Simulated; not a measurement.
A periodic model of amorphous Nb$_{24}$As$_{24}$:

```
NbAs
1.0
    9.57750     0.00000     0.00000
    0.00000     9.57750     0.00000
    0.00000     0.00000     9.57750
Nb As
24 24
Direct
  0.96005   0.25463   0.13898
  0.50436   0.56608   0.70549
  0.01742   0.57232   0.05613
  0.53652   0.24343   0.60194
  0.42744   0.25580   0.28136
  0.05669   0.00171   0.58484
  0.91463   0.11528   0.82625
  0.14537   0.27867   0.39176
  0.74950   0.98000   0.51291
  0.35583   0.06987   0.82314
  0.30696   0.59398   0.97223
  0.25134   0.59428   0.28906
  0.98105   0.77183   0.32321
  0.85122   0.26037   0.47599
  0.81730   0.62932   0.82411
  0.57940   0.84426   0.95747
  0.74252   0.56644   0.11520
  0.13233   0.33213   0.89374
  0.60119   0.49405   0.38265
  0.23619   0.99082   0.29758
  0.63299   0.21430   0.99335
  0.07772   0.83992   0.84525
  0.72142   0.00653   0.19224
  0.46450   0.74880   0.47045
  0.19970   0.78606   0.48583
  0.64810   0.06257   0.76886
  0.51184   0.02673   0.40241
  0.35594   0.45760   0.50211
  0.17100   0.79646   0.11457
  0.50334   0.43859   0.09265
  0.85347   0.83160   0.01885
  0.84471   0.37644   0.91555
  0.40965   0.34208   0.83814
  0.13211   0.07436   0.99306
  0.09330   0.57529   0.78287
  0.64685   0.79314   0.68932
  0.47721   0.71875   0.18010
  0.04979   0.27933   0.64877
  0.29668   0.12299   0.55907
  0.43208   0.04115   0.09120
  0.70913   0.28557   0.24856
  0.71562   0.74320   0.34992
  0.96421   0.05087   0.32677
  0.21826   0.36161   0.14126
  0.97440   0.49228   0.32523
  0.73531   0.45206   0.62188
  0.91564   0.77203   0.61366
  0.35678   0.79725   0.78051
```

All values below come from PBE, scalar-relativistic without spin-orbit coupling (plane waves to 420 eV, PAW). Neutral PBE cell, which sets geometry, pressure and energy: sampling: a 2×2×2 Γ-centred mesh; Fermi-Dirac width 0.1 eV; no spin polarisation.

It comes from a melt-quench run on a machine-learned potential (CHGNet), relaxed afterwards by DFT. The hot cell was widened where its pressure passed 15 GPa and brought back towards the set density. It is the lowest in DFT energy of 3 quenches. It is a model cell: composition and starting density were chosen by hand, and all elements were melted together. No dispersion term was used. Its density started from a set value of 8.34 and ended at 7.61 g/cm³. Cooling (nominally 230 K/ps over its main leg) ran many orders faster than in experiment, which tends to leave more defects and strain. A cell of this size samples the disorder only roughly. The volume was free in the relaxation, at fixed shape.

Question: Give the pressure, the energy against reference phases and the spacing of the highest filled and lowest empty levels.

Answer: 
* **Pressure on a 2×2×2 Γ-centred mesh**: 0.17 GPa
* **Largest force and stress component on that mesh (the relaxation ran on one k-point at (1/4, 1/4, 1/4))**: 0.35 eV/Å and 1.4 GPa
* **Energy relative to NbAs (I4_1md) (lowest mix at this level among the phases computed, not always the ambient ones)**: 0.331 eV/atom
* **Gap on a 2×2×2 Γ-centred mesh (PBE)**: none; the bands overlap by about 0.10 eV, so the cell is metallic at this level

Bonds are counted up to Nb-Nb 4.00 Å, Nb-As 3.44 Å, As-As 2.86 Å.
